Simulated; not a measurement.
## What Ag on a Cl site (antisite) does to AgCl

Consider a 16-atom supercell of AgCl in the rock salt structure (space group Fm-3m, No. 225; a = 5.4484 Å) at its relaxed geometry.

Perturbation: one Cl atom is replaced by Ag, atoms relaxed at fixed cell, starting from a slightly rattled geometry.

Method: PBEsol, no SOC, earlier PAW set. k-mesh 4×4×4 (Γ-centred); smearing 0.01 eV (Fermi–Dirac).

| quantity | base | changed | shift |
|---|---|---|---|
| largest displacement of a host atom from its site in the perfect cell | – | 1.40 Å | – |

The magnetic state is the one reached from the starting moments; the real material's order can differ, and small cells can't hold many antiferromagnetic ones. In so small a cell the defect repeats every few ångströms: this is an ordered compound, not a dilute defect. The added Ag does not stay on the Cl site: it moves far off it, ending with two Cl atoms as its nearest neighbours (2.62 and 2.63 Å), and the cell ends with no symmetry (P1). The displacement above belongs to this reconstructed cell. Seeded moments were not kept for Ag on a Cl site (antisite). The defect cell is spin-polarised and ends with 0.0 μB.
